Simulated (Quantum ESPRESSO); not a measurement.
Quantum ESPRESSO run on BiIO (P4/nmm, 6 atoms in the cell): self-consistent single point.

Method: PBEsol, PseudoDojo standard norm-conserving (PBESOL) pseudopotentials (plane waves; Quantum ESPRESSO).

The change in words: lattice scaled by 0.98. Reference geometry:
```
BiIO
1.0
    4.07789     0.00000     0.00000
    0.00000     4.07789     0.00000
    0.00000     0.00000     9.78155
Bi I O
2 2 2
Direct
  0.00000   0.50000   0.87329
  0.50000   0.00000   0.12671
  0.50000   0.00000   0.68049
  0.00000   0.50000   0.31951
  0.00000   0.00000   0.00000
  0.50000   0.50000   0.00000
```

Reference input (self-consistent single point, DFT, PBEsol, plane waves, PseudoDojo standard norm-conserving (PBESOL) pseudopotentials): ecutwfc = 85 Ry; occupations = fixed; potentials = {Bi: Bi.upf, I: I.upf, O: O.upf}; K_POINTS = automatic 5 5 3 0 0 0; nbnd = 34; conv_thr = 1e-10 Ry; mixing_beta = 0.3. This run's input differs from it in these lines:

```diff
@@ -10,3 +10,3 @@
   ibrav = 0,
-  celldm(1) = 7.7060895972,
+  celldm(1) = 7.5519673139,
   nat = 6,
@@ -37,3 +37,3 @@
    0.0000000000     1.0000000000     0.0000000000
-   0.0000000000     0.0000000000     2.3986807383
+   0.0000000000     0.0000000000     2.3986808894
```

Output (repeated stretches shortened):

```
     Self-consistent Calculation

     iteration #  1     ecut=    85.00 Ry     beta= 0.30

     total energy              =    -444.31913904 Ry
     estimated scf accuracy    <       1.22650600 Ry

     iteration #  2     ecut=    85.00 Ry     beta= 0.30

     total energy              =    -444.55109483 Ry
     estimated scf accuracy    <       0.19761693 Ry

     iteration #  3     ecut=    85.00 Ry     beta= 0.30

     total energy              =    -444.58465204 Ry
     estimated scf accuracy    <       0.05430216 Ry

   [... 9 blocks of this kind left out ...]

     iteration # 13     ecut=    85.00 Ry     beta= 0.30

     total energy              =    -444.58899409 Ry
     estimated scf accuracy    <          2.5E-10 Ry

     iteration # 14     ecut=    85.00 Ry     beta= 0.30
     End of self-consistent calculation

     highest occupied, lowest unoccupied level (ev):     6.6955    8.1581

!    total energy              =    -444.58899409 Ry
     estimated scf accuracy    <          4.7E-11 Ry

     convergence has been achieved in  14 iterations

     Forces acting on atoms (cartesian axes, Ry/au):

     atom    1 type  1   force =     0.00000000    0.00000000   -0.00586703
     atom    2 type  1   force =     0.00000000    0.00000000    0.00586703
     atom    3 type  2   force =     0.00000000    0.00000000    0.00359328
     atom    4 type  2   force =     0.00000000    0.00000000   -0.00359328
     atom    5 type  3   force =     0.00000000    0.00000000    0.00000000
     atom    6 type  3   force =     0.00000000    0.00000000    0.00000000

     Total force =     0.009730     Total SCF correction =     0.000019

          total   stress  (Ry/bohr**3)                   (kbar)     P=       -7.98
  -0.00006225   0.00000000   0.00000000           -9.16        0.00        0.00
   0.00000000  -0.00006225   0.00000000            0.00       -9.16        0.00
   0.00000000   0.00000000  -0.00003829            0.00        0.00       -5.63

   JOB DONE.
```

The run converged in 14 iterations. Against the reference run the free energy falls by 26.9 meV/atom, the pressure goes from -4.42 to -0.80 GPa, the largest force goes from 0.432 to 0.151 eV/Å and the gap on the mesh goes from 1.336 to 1.463 eV.

The starting cell comes from a database of computed structures (which also holds hypothetical and non-ambient phases and stackings), without a prior relaxation at this level. Its lattice was rescaled by a random factor within 2.5 % of one. For this run, on top of that: lattice scaled by 0.98. Spin-orbit coupling is off.

Cost on one core of a shared machine: roughly 3 min.
